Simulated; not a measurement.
Subject: the formation energy of the neutral P_i in P (black phosphorus, Cmce). Reaction: 97 P (black phosphorus) → cell A.

Cell A: a supercell of 96 sites of P (black phosphorus, Cmce) with P off the lattice sites (4 P at 2.08–2.49 Å); atoms over 4.5 Å from these centres sit 0.10 Å off their sites on average, so the host itself has distorted; an odd number of electrons; spin state with PBE: no moments, k-point mesh 2×2×2.
```
P
1.0
   13.29098     0.00000     0.00000
    0.00000    10.19428     0.00000
    0.00000     0.00000    12.48166
P
97
Direct
  0.99709   0.61297   0.29848
  0.12417   0.88215   0.02964
  0.99868   0.89146   0.14903
  0.12489   0.60547   0.18174
  0.12552   0.11382   0.30464
  0.00376   0.38185   0.01700
  0.12333   0.38775   0.14245
  0.00249   0.10950   0.18387
  0.00367   0.60097   0.65921
  0.12465   0.90181   0.35726
  0.99787   0.90261   0.47387
  0.12380   0.61136   0.53644
  0.12573   0.10485   0.64795
  0.99813   0.40440   0.35935
  0.12408   0.40334   0.47573
  0.00032   0.11386   0.52992
  0.00160   0.59686   0.97657
  0.12434   0.88843   0.68778
  0.99916   0.88617   0.80639
  0.12665   0.59917   0.85842
  0.12594   0.09507   0.97689
  0.00247   0.38743   0.69706
  0.12640   0.38267   0.81804
  0.00080   0.09831   0.85934
  0.24986   0.61205   0.30102
  0.37554   0.88215   0.02965
  0.24985   0.89024   0.14743
  0.37483   0.60548   0.18174
  0.37418   0.11382   0.30464
  0.24985   0.38289   0.02572
  0.37638   0.38775   0.14244
  0.24985   0.10724   0.18565
  0.24984   0.60088   0.65178
  0.37506   0.90180   0.35725
  0.24986   0.90055   0.47576
  0.37591   0.61135   0.53646
  0.37399   0.10485   0.64794
  0.24985   0.40251   0.35799
  0.37562   0.40333   0.47573
  0.24986   0.11250   0.52880
  0.24985   0.59743   0.98005
  0.37538   0.88844   0.68778
  0.24986   0.88115   0.80642
  0.37305   0.59916   0.85843
  0.37377   0.09507   0.97689
  0.24985   0.38483   0.69747
  0.37328   0.38267   0.81807
  0.24986   0.09383   0.85779
  0.50264   0.61297   0.29848
  0.62480   0.88554   0.02923
  0.50104   0.89146   0.14906
  0.62019   0.60094   0.16955
  0.62307   0.12875   0.30001
  0.49594   0.38185   0.01699
  0.62359   0.38440   0.13236
  0.49721   0.10951   0.18387
  0.49600   0.60093   0.65927
  0.62721   0.91827   0.35466
  0.50187   0.90258   0.47383
  0.62658   0.62504   0.53148
  0.62238   0.11150   0.65143
  0.50157   0.40438   0.35933
  0.62364   0.41330   0.48068
  0.49941   0.11383   0.52990
  0.49810   0.59686   0.97657
  0.62648   0.89371   0.68817
  0.50055   0.88617   0.80639
  0.62321   0.60173   0.85722
  0.62395   0.09882   0.97777
  0.49722   0.38740   0.69710
  0.62420   0.38764   0.81306
  0.49892   0.09830   0.85935
  0.74985   0.57524   0.27948
  0.87490   0.88555   0.02922
  0.74985   0.89222   0.14810
  0.87953   0.60096   0.16957
  0.87665   0.12870   0.30002
  0.74986   0.38206   0.01450
  0.87611   0.38440   0.13238
  0.74987   0.11064   0.18322
  0.74983   0.61051   0.65484
  0.87252   0.91820   0.35471
  0.74987   0.93574   0.47437
  0.87304   0.62513   0.53141
  0.87734   0.11151   0.65146
  0.74984   0.38195   0.36634
  0.87603   0.41337   0.48068
  0.74987   0.14093   0.53731
  0.74986   0.59743   0.97444
  0.87324   0.89372   0.68817
  0.74986   0.88765   0.80833
  0.87650   0.60172   0.85722
  0.87576   0.09883   0.97776
  0.74985   0.39453   0.69348
  0.87552   0.38764   0.81304
  0.74985   0.09918   0.86044
  0.74967   0.70597   0.40780
```

Reference: P (black phosphorus, Cmce), 96 atoms in the cell, the relaxed perfect crystal repeated, atoms not moved again, k-point mesh 2×2×2 on the run's own vectors.

Computed with an electronic-structure code (plane waves, PAW), the program's default PAW set, cutoff 420 eV. The structures are at rest with PBE+D3(BJ), within the held lattices. Neutral cells; Fermi-Dirac smearing of at most 0.05 eV in the solids, energies taken to zero width. Larger cells are relaxed from a start prepared with the learned potential CHGNet, on a coarser mesh till forces fall under 0.03 eV/Å, which some starts already meet. Nuclei at rest; no vibrational terms. The structures are the rest points that the relaxations reached, not proven lowest. No correction for cell size. Mesh and cell size may move defect energies by 0.1 eV or more. The host distorts throughout a defect's cell, so the value holds the energy of that distortion too. Cell A has symmetry Pm within 0.02 Å and got no random move, so less symmetric positions, which may lie lower, weren't tried.

Predict the value from PBE+D3(BJ).

2.20 eV, for 97 P (black phosphorus) → cell A.

The program is a quantum-chemistry and plane-wave code.
